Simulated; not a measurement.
## SnO: uniaxial strain ε_zz = −0.60 %

The parent structure is SnO (space group P4/nmm, No. 129; a = 3.7685 Å, c = 4.5571 Å; layered, stacked along the Cartesian z axis; relaxed with 0.1 eV smearing). Axes: x, y, z lie along a, b, c of the conventional cell.

Perturbation: the cell is compressed by 0.60 % along z with no lateral relaxation, atoms relaxed at fixed cell.

Calculations: unnamed code, PBEsol-D3(BJ), PAW, cutoff 420 eV, no spin-orbit coupling. Settings: 15×15×13 k-points, 0.1 eV Fermi–Dirac smearing.

```json
[
 {"quantity": "volume per atom", "base": "16.18 Å³", "changed": "16.08 Å³", "shift": "-0.10 Å³"},
 {"quantity": "space group", "base": "P4/nmm (No. 129)", "changed": "P4/nmm (No. 129)", "shift": "–"},
 {"quantity": "energy relative to the base (free energy F)", "base": "0 meV/atom", "changed": "+0.1 meV/atom", "shift": "+0.1 meV/atom"},
 {"quantity": "pressure (mean of the normal stresses, compression positive)", "base": "0.0 GPa", "changed": "0.2 GPa", "shift": "+0.2 GPa"},
 {"quantity": "band gap", "base": "zero", "changed": "zero", "shift": "–"},
 {"quantity": "stress (xx, yy, zz, yz, xz, xy; compression positive)", "base": "–", "changed": "(0.1, 0.1, 0.4, 0.0, 0.0, 0.0) GPa", "shift": "–"}
]
```

Whether these cells are dynamically stable was not tested. All final runs are without spin polarisation. The zero or small gap of SnO can change with the level of theory.
